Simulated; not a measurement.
**MgTe in the wurtzite structure (space group P6_3mc, No. 186)**

MgTe is modelled in the hexagonal space group P6₃mc (No. 186), the wurtzite structure, Pearson symbol hP4. Lattice parameters: a = b = 4.6089 Å, c = 7.5001 Å, α = β = 90.00°, γ = 120.00°. Mg on 2b is surrounded by 4 Te at 2.818–2.823 Å (tetrahedral). Te on 2b sees 4 Mg at 2.818–2.823 Å (tetrahedral). (Neighbours: up to the widest gap in distance over summed covalent radii, below 1.35, at either atom; cation-cation and far metal-metal contacts left out.)

Calculations: DFT with PBE, PAW potentials and a 420 eV plane-wave cutoff, spin-orbit coupling left out. k-mesh 8×8×5 (Γ-centred); smearing 0.05 eV (Fermi–Dirac).

* **Volume per atom**: 34.49 Å³
* **Density**: 3.66 g/cm³
* **Band gap**: 2.37 eV (direct, at Γ)
* **Total energy**: -4452.763 eV/atom (σ→0; compares only within this code and set-up)

Spin-orbit coupling, missing from the scalar runs, can matter with Te. Whether these cells are dynamically stable was not tested.
